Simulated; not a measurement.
**NiSi under a change: Si → Ti**

The parent structure is NiSi (space group Pnma, No. 62; a = 5.119 Å, b = 3.342 Å, c = 5.563 Å; non-magnetic).

Modification: full substitution Si → Ti; the structure is relaxed again.

All numbers come from Kohn–Sham DFT with the r2SCAN functional, run with PAW and 500 eV plane waves, without spin-orbit coupling. Settings: 9×12×9 k-points, 0.05 eV Fermi–Dirac smearing, for the changed cell.

| quantity | base | changed | shift |
|---|---|---|---|
| volume per atom | 11.90 Å³ | 13.36 Å³ | +1.46 Å³ |
| density | 6.06 g/cm³ | 6.62 g/cm³ | +0.567 g/cm³ |
| space group | Pnma (No. 62) | Pnma (No. 62) | – |
| shortest interatomic distance | 2.264 Å | 2.484 Å | +0.220 Å |
| band gap | zero | zero | – |

No phonon test of stability was made. As relaxed here, TiNi is a hypothetical phase, not in the database extracts checked. Starting moments died away, wholly or in part, for Si → Ti and the base; another magnetic solution may exist. All final runs are without spin polarisation. TiNi changed shape or symmetry markedly on relaxing and may have left the parent's structure type.
